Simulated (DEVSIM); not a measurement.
Structure: Ru/ZrO2/n-Ge capacitor, at 300 K.

```tsv
layer (left to right)	material	thickness (nm)	Nd (cm⁻³)
1	ZrO2	3.40	-
2	Ge	1400	1.8e17
```

Metal gate on the left, work function 4.7 eV. Fixed charge at the semiconductor interface 9.1e11 cm⁻² (in units of +e); no interface traps.

Constants are typed, rounded textbook-type inputs, not results; the design itself was drawn at random and stands for no fabricated device. Values at 300 K.

| parameter | ZrO2 | Ge |
|---|---|---|
| gap (eV) | 5.7 | 0.664 |
| affinity (eV) | 2.6 | 4 |
| permittivity | 25 | 16 |
| Nc (cm⁻³) | - | 1.04e19 |
| Nv (cm⁻³) | - | 6e18 |

Model (solved in DEVSIM): 1D Poisson equation in equilibrium, Boltzmann statistics, complete ionisation; no quantum confinement or tunnelling. Metal contacts follow the ideal Schottky-Mott rule: no Fermi-level pinning, no interface dipoles.

The interface trap density was swept, all else fixed.

| interface trap density (cm^-2 eV^-1) | minimum of the low-frequency capacitance (μF/cm²) | flat-band voltage (V) |
|---|---|---|
| 0 | 0.239 | 0.57 |
| 1e10 | 0.241 | 0.57 |
| 1e11 | [?] | 0.57 |
| 3e11 | 0.284 | 0.58 |
| 1e12 | 0.384 | 0.58 |
| 2e12 | 0.523 | 0.59 |

Question: Some entries are withheld; supply them.

Answer: 
- 1e11, minimum of the low-frequency capacitance (μF/cm²): 0.254
